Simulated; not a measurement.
Start of a relaxation of a free triangular strip chain of Zn atoms:

```xyz
2
Lattice="13.5000 0.0000 0.0000 0.0000 11.0000 0.0000 0.0000 0.0000 2.8080" Properties=species:S:1:pos:R:3 pbc="T T T"
Zn     5.5800     5.5000     0.0000
Zn     7.9200     5.5000     1.4040
```

Level of theory: PBE (plane waves to 420 eV, PAW). Mesh 1×1×108. No spin polarisation, so a magnetic state wasn't tested. Isolated but for its images some 11 Å away. A hypothetical model. Fermi–Dirac width 0.02 eV. Atoms and the period are free.

### Question
What does it relax into, and how much energy is released?

### Answer
The free energy falls by 0.177 eV a period.

```xyz
2
Lattice="13.5000 0.0000 0.0000 0.0000 11.0000 0.0000 0.0000 0.0000 2.5019" Properties=species:S:1:pos:R:3 pbc="T T T"
Zn     5.5649     5.5000     0.0000
Zn     7.9351     5.5000     1.2510
```
